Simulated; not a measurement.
**By hand: energy change on adding Sn to slab B from Sn (white tin)**

Subject: the energy change on adding Sn to slab B from Sn (white tin). Reaction: cell B + Sn (white tin) → cell A. A negative value means that the right-hand side lies lower.

A: a slab of Al (fcc, Fm-3m) cut along (111), 37 atoms, hexagonal cell of 8.57 Å (63.6 Å²), symmetry P3m1, 9.2 Å thick under 16 Å of vacuum, in-plane vectors held at the crystal's; planes from bottom to top: Al9 × 4 | Sn, its two faces unlike (dipole correction applied); added, foreign or displaced atoms, above the top plane: Sn bound to 3 Al at 2.77 Å; against B it holds Sn more, on a cell with nine atoms a plane. Spin state of A with PBE: run without spin.

B: a slab of Al (fcc, Fm-3m) cut along (111), 36 atoms, hexagonal cell of 8.57 Å (63.6 Å²), symmetry P-3m1, 7.0 Å thick under 16 Å of vacuum, in-plane vectors held at the crystal's; planes from bottom to top: Al9 × 4; all atoms within 0.5 Å of the crystal's sites, so no reconstruction; spin state with PBE: run without spin.

Method: PAW, neutral cells at 0 K with nuclei at rest, on structures from PBE. The program runs with its default PAW set. Other levels take these structures. The lattices are those relaxed with PBE, so at other levels the solids can be strained, which adds to the spread. Larger cells are relaxed from a start prepared with the learned potential CHGNet, on a coarser mesh till forces fall under 0.03 eV/Å, which some starts already meet. A dispersion term (D3(BJ), or D4 for r2SCAN) was computed beside these levels and is taken off wherever the name lacks it. The runs are scalar-relativistic, without spin-orbit coupling. Cell A has symmetry P3m1 and got no random move, so less symmetric positions, which may lie lower, weren't tried.

Total energies of the cells in eV, at zero smearing width. They compare only within one column; the weights balance every element.

| cell | atoms | weight | r2SCAN | RPBE |
|---|---|---|---|---|
| A: Al(111) slab with Sn | 37 | +1 | -25485.46470 | -25482.56753 |
| B: Al(111) slab | 36 | −1 | -19446.95292 | -19449.77454 |
| Sn (white tin) | 2 | −1/2 | -12077.02258 | -12065.43330 |

r2SCAN: (-25485.46470) − (-19446.95292) − 1/2 × (-12077.02258) = 0.000 eV.

RPBE: (-25482.56753) − (-19449.77454) − 1/2 × (-12065.43330) = -0.076 eV.

What follows from the r2SCAN value: Per mole of the reaction as written, 0.000 eV × 96.485 = 0.0 kJ.
